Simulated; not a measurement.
Amorphous alumina (Al$_{32}$O$_{48}$), 80 atoms at 2.97 g/cm³, one PBE-relaxed geometry, zone centre. Methods: PBE, scalar-relativistic without spin-orbit coupling; r2SCAN, scalar-relativistic without spin-orbit coupling. Plane waves to 420 eV (r2SCAN 500 eV). At PBE the levels at the filled edge of the gap are localised (band-tail or defect states), and the nearest spread-out levels lie 4.1 eV apart at the zone centre. All rungs ran without spin polarisation.

A CHGNet melt-quench gave the starting glass, which DFT then relaxed. O atoms were pushed apart under 1.9 Å during the dynamics, to hinder bonds among them. The hot cell started wider than the set density and was brought back towards it in steps. It is the lowest in DFT energy of 2 quenches. It is a model cell: composition and starting density were chosen by hand, and all elements were melted together. No dispersion term was used. A short ab initio anneal came between quench and relaxation. Its density started from a set value of 2.90 and ended at 2.97 g/cm³. The simulated quench (nominally 280 K/ps over its main leg) is rapid and tends to freeze in more defects than a deposited or slowly cooled glass has. A cell of this size samples the disorder only roughly. Volume and shape were free in the relaxation.

The relaxation ran on the zone centre alone. At PBE the level gap is 3.53 eV on a 2×2×2 Γ-centred mesh, and the spacing at the zone centre alone 3.53 eV.

Q: What zone-centre spacing does r2SCAN give, roughly?

A: 4.16 eV (+0.63 eV against PBE).

The highest filled and the lowest empty state spread over these numbers of atoms (participation numbers): PBE: 2.9 and 73.4; r2SCAN: 2.8 and 72.9.
